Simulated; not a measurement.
Given:

```
CELL_PARAMETERS angstrom
      3.49550     0.00000     0.00000
     -1.74775     3.02719     0.00000
      0.00000     0.00000     7.62616
ATOMIC_POSITIONS crystal
  Te 0.33333 0.66667 0.26152
  Mo 0.66667 0.33333 0.50000
  Te 0.33333 0.66667 0.73848
```

No spin polarisation.

Calculations: PBE-D3(BJ), no SOC, earlier PAW set. Γ-centred 11×11×5 mesh, Fermi–Dirac width 0.05 eV.

Task: What gap character (in this cell's own zone, which can be folded) does the calculation give?

Result: Indirect, H → K–Γ (44 % along).

Task: What is the computed band gap?

Result: 0.88 eV.

With Te present, leaving out spin-orbit coupling can change the band edges. Whether these cells are dynamically stable was not tested. The cell was made from MoTe₂ in the 2H-MoS2 type structure (space group P6_3/mmc, No. 194; layered, stacked along the Cartesian z axis) by this change: the layers are restacked (one layer a cell, next layer not shifted, start P-6m2; a/√3 is a third of the long diagonal of a hexagonal layer's cell, and shifts in brackets are in units of the in-plane vectors) and relaxed. The D3 term's C6 switches between coordination references near this geometry, which can add small steps to energies.
